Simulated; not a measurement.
O on the 1x1 (111) surface of fluorite (cut with top plane F), one in a 2x2 cell, started at the site 'top Ca'

Host crystal: fluorite, with a band gap (PBE, scalar-relativistic without spin-orbit coupling).

These are r2SCAN, at the PBE geometry and the start's symmetry (plane waves to 500 eV, PAW) values and carry that method's errors.

Model: 37-atom slab, 8.0 Å thick at the start under the adsorbate (thin: gaps and levels are the slab's own), 3x3x1 mesh, Fermi-Dirac 0.01 eV, dipole correction, single point; on the structure that PBE left under its start's symmetry; spin-polarised, ending with about 2.0 μB a cell; orders that need a larger cell were not tried, no spin-orbit, no U, no dispersion correction. The program's check for a lower electronic state was not made. It is one chosen start, not shown to be the lowest state of the adsorbate.

- adsorption energy against ½ O2(g) at the same level = 2.55 eV
- gap of the slab on its k-mesh = 2.33 eV
- highest filled level below the top vacuum level = 8.35 eV
- change of the step from the bottom to the top vacuum level, against the clean slab = 0.058 eV
- height of the binding atom over the mean of the host atoms within 0.3 Å of the top one = 1.672 Å
- magnetic moment of the cell = 2.00 μB
- nearest host atoms of the binding atom = Ca at 2.48 Å, three F at 2.82 Å

A negative adsorption energy means that the adsorbate is more stable on the surface than in its reference.
